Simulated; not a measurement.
Spacing of the highest filled and lowest empty level at the zone centre in eight small model glasses of hand-chosen composition and density, fast-quenched (anions pushed apart in CHGNet runs), each at its PBE geometry, by PBE and by r2SCAN (plane waves, PAW). The cells are the first eight to finish that balance their formal charges, show no moments and no lower geometry on charging where those were tested, and have a gap at both levels; defect levels can set the spacings.

| cell | quench by | pressure (GPa) | levels at the gap | PBE (eV) | experiment, tabulated (eV) |
|---|---|---|---|---|---|
| In9Ga9Zn9O38Sn | CHGNet | 0.8 | localised at the filled edge | 0.66 | - |
| In9Ga9Zn9O38Si | CHGNet | -0.8 | localised at the filled edge | 0.71 | - |
| Hf18O41Nb2 | CHGNet | -0.8 | localised at both edges | 3.30 | - |
| Hf18O37Mg | CHGNet | -0.3 | localised at the filled edge | 3.57 | - |
| In24O35F2 | CHGNet | -1.0 | localised at the filled edge | 0.37 | - |
| Si24O47F2 | CHGNet | 1.3 | localised at the filled edge | 5.19 | - |
| Al28O41F2 | CHGNet | -0.1 | localised at the filled edge | 3.39 | - |
| Hf18O33N2 | CHGNet | 0.9 | spread | 3.70 | - |

### Question
What does r2SCAN give, and how does it move these values against PBE?

### Answer
In9Ga9Zn9O38Sn 1.10, In9Ga9Zn9O38Si 1.19, Hf18O41Nb2 3.68, Hf18O37Mg 4.02, In24O35F2 0.79, Si24O47F2 5.90, Al28O41F2 4.03, Hf18O33N2 4.16 eV. It raises them by +0.38 to +0.71 eV, +0.49 eV on average. A straight line through the eight gives r2SCAN = 1.04 × PBE +0.40 eV, with a scatter of 0.09 eV.
